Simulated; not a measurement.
BeS, response to strain

Consider BeS in the zinc blende structure (space group F-43m, No. 216).

```xyz
2
Lattice="0.0000 2.4381 2.4381 2.4381 0.0000 2.4381 2.4381 2.4381 0.0000" Properties=species:S:1:pos:R:3 pbc="T T T"
Be     0.0000     0.0000     0.0000
S      1.2190     1.2190     1.2190
```

Strains are applied to the cell and any free atomic positions relax.

The values are results of an electronic-structure code, PBE, PAW, cutoff 420 eV, spin-orbit coupling left out, not measurements.

Candidates:
(a) isotropic strain −1.00 %
(b) isotropic strain +2.00 %
(c) isotropic strain +0.50 %

Notes on the quantities. energy relative to the base: free energy F.

Task: Order them by energy relative to the base, highest first.

Result: (b) isotropic strain +2.00 % (+14 meV/atom), (a) isotropic strain −1.00 % (+3.9 meV/atom), (c) isotropic strain +0.50 % (+0.9 meV/atom)

Stability against distortions was not tested.
